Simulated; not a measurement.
RbCl, element substitutions

Consider RbCl in the CsCl type structure (space group Pm-3m, No. 221; a = 3.887 Å).

Each row replaces one element on all its sites; cell and atoms are relaxed.

Calculations: plane-wave PAW DFT at the PBEsol level (unnamed code 420 eV), no spin-orbit coupling.

| variant | band gap | lattice parameter a |
|---|---|---|
| base | 4.94 eV | 3.887 Å |
| Rb → K | 4.96 eV | 3.738 Å |
| Cl → Br | 4.04 eV | 4.073 Å |
| Cl → P | zero | 3.884 Å |

Stability against distortions was not tested. As relaxed here, RbP is a hypothetical phase, not in the database extracts checked. For RbBr in this form, whether it has been made was not checked. The final runs are not spin-polarised. This is not the structure that KCl has at room temperature and ambient pressure. This is not the structure that RbCl has at room temperature and ambient pressure. This is not the structure that RbBr has at room temperature and ambient pressure.
